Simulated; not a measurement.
CdSe under load (space group F-43m), r2SCAN with spin-orbit coupling, rigid bands. Condition of this run: hydrostatic pressure 10 GPa (the target of the relaxation). The zinc-blende structure is kept here, though real CdSe turns to rock salt well below this pressure, so the cell is hypothetical. Band gap 1.23 eV, N_c = 9.56e17 cm⁻³ and N_v = 2.46e19 cm⁻³ at 300 K, conductivity masses of 0.117 mₑ (electrons) and 0.639 mₑ (holes). Take k_BT = 0.02585 eV.

Task: A film of it is 3 nm thick. Estimate the confinement energies in an infinite well.

Result: ħ²π²/(2m t²) = 0.376 eV·nm²/(m/mₑ × t²) gives 357 meV for electrons and 65.4 meV for holes, so the gap would widen to about 1.65 eV. Finite barriers and nonparabolic bands lower this, and with several valleys or bands the heaviest mass along the normal sets the lowest level, not this average.

Task: Find the intrinsic carrier density and the intrinsic Fermi level.

Result: n_i = √(N_c N_v) exp(−E_g/2k_BT) = 4.85e18 × exp(−23.79) = 2.3e8 cm⁻³. The level lies (k_BT/2) ln(N_v/N_c) = 42 meV from mid-gap (positive towards the conduction band). Each 0.1 eV added to the gap lowers n_i by a factor of 6.9.

Task: What thermal injection velocity √(2k_BT/πm) limits a ballistic channel?

Result: 1.57e7 cm/s for electrons and 6.73e6 cm/s for holes, a ratio of √(m_h/m_e) = 2.34, for dilute carriers.

Rigid bands with the computed gap; masses take one relaxation time for all states.
